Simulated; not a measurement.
Worked calculations on one periodic cell of amorphous titania (Ti$_{36}$O$_{72}$): Ti36O72, 108 atoms, volume 1276.9 Å³, made by a melt-quench on the CHGNet potential and relaxed with DFT. O atoms were pushed apart under 1.9 Å during the dynamics, to hinder bonds among them. It is a model cell: composition and starting density were chosen by hand, and all elements were melted together. Calculation: PBE, scalar-relativistic without spin-orbit coupling (plane waves to 420 eV, PAW). Sampling: a 2×2×2 Γ-centred mesh; Fermi-Dirac width 0.02 eV; no spin polarisation. Its volume was held where the quench left it, its shape was free, and it stands at a mean pressure of 2.3 GPa with stress components up to 2.3 GPa; the relaxation ran on the zone centre alone. Its density went from a set 3.74 to 3.74 g/cm³. The cell is small and was quenched far faster than a real film, so it is one sample of the glass.

### Question
Count formal charges (Ti +4, O -2). What does the count lead one to expect at the Fermi level, and what does the calculation give?

### Answer
36 × (+4) + 72 × (-2) = 0. The charges balance, so the anion-derived valence states can be full and a gap can open. On this mesh the highest filled and lowest empty level lie 2.38 eV apart, the PBE gap of this cell, with a localised state at one edge or both.

Four energies for an added electron at PBE on the zone centre alone (charged cells in a uniform background, spin-polarised): neutral at the neutral geometry -130979.772 eV; charged at the neutral geometry -130970.221 eV; charged and relaxed -130970.298 eV; neutral at the charged geometry -130979.661 eV.

### Question
Find the two relaxation energies and their sum, the reorganisation energy.

### Answer
On charging: -130970.221 − (-130970.298) = 0.077 eV. On discharging: -130979.661 − (-130979.772) = 0.111 eV. The sum is 0.188 eV. The carrier's level spreads over 13 of the 108 atoms' worth, so it counts as partly localised, most on one Ti atom with neighbours O 1.85 Å, O 1.91 Å, O 2.00 Å, O 2.06 Å, O 2.10 Å, O 2.28 Å (neutral geometry). The values are uncorrected: the image energy of a point charge in this cell, 2.84 × 14.40 / (2 × 10.8) = 1.9 eV before screening, is screened by electrons alone at the fixed geometry and by ions too after relaxing, and the carrier can be spread before it relaxes, so each term can be off by up to that value times 1/ε∞, some tenths of an eV. PBE's self-interaction favours spread-out carriers, so a hybrid can localise more.

Four energies for a hole at PBE on the zone centre alone (charged cells in a uniform background, spin-polarised): neutral at the neutral geometry -130979.772 eV; charged at the neutral geometry -130986.733 eV; charged and relaxed -130987.104 eV; neutral at the charged geometry -130978.911 eV.

### Question
Find the two relaxation energies and their sum, the reorganisation energy.

### Answer
On charging: -130986.733 − (-130987.104) = 0.371 eV. On discharging: -130978.911 − (-130979.772) = 0.861 eV. The sum is 1.232 eV. The carrier's level spreads over 3 of the 108 atoms' worth, so it counts as localised, most on one O atom with neighbours Ti 1.86 Å, Ti 1.95 Å, Ti 2.28 Å (neutral geometry). The values are uncorrected: the image energy of a point charge in this cell, 2.84 × 14.40 / (2 × 10.8) = 1.9 eV before screening, is screened by electrons alone at the fixed geometry and by ions too after relaxing, and the carrier can be spread before it relaxes, so each term can be off by up to that value times 1/ε∞, some tenths of an eV. PBE's self-interaction favours spread-out carriers, so a hybrid can localise more.
